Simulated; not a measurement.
Surface energy of the (0001) surface of hexagonal WC in its 1x1 cell (cut with top plane W, bottom plane C), outermost plane spacing 1.42 Å in the ideal cut, worked from total energies, which count from the potentials' own zero.

Method: PBE (plane waves to 420 eV, PAW).

Slab: 8 atoms, C4W4, 10.0 Å thick at the start (thin: gaps and levels are the slab's own); k 15x15x1, smearing 0.1 eV, dipole-corrected; all atoms relaxed; held to the start's symmetry, so lower structures may exist; no spin, no spin-orbit, no U.

```json
[
 {"quantity": "slab, C4W4", "value": "-42539.9150 eV"},
 {"quantity": "bulk cell, CW, on the slab's in-plane mesh", "value": "-10636.0595 eV"},
 {"quantity": "area of one face", "value": "7.394 Å²"}
]
```

**Question.** What surface energy follows, as the mean over the slab's two faces?

**Answer.** the slab holds N = 4 bulk cells, so E(slab) − N·E(bulk) = 4.323 eV. Divided by 2A = 14.79 Å² this is 292.3 meV/Å², and with 1 eV/Å² = 16.02 J/m², γ = 4.68 J/m².
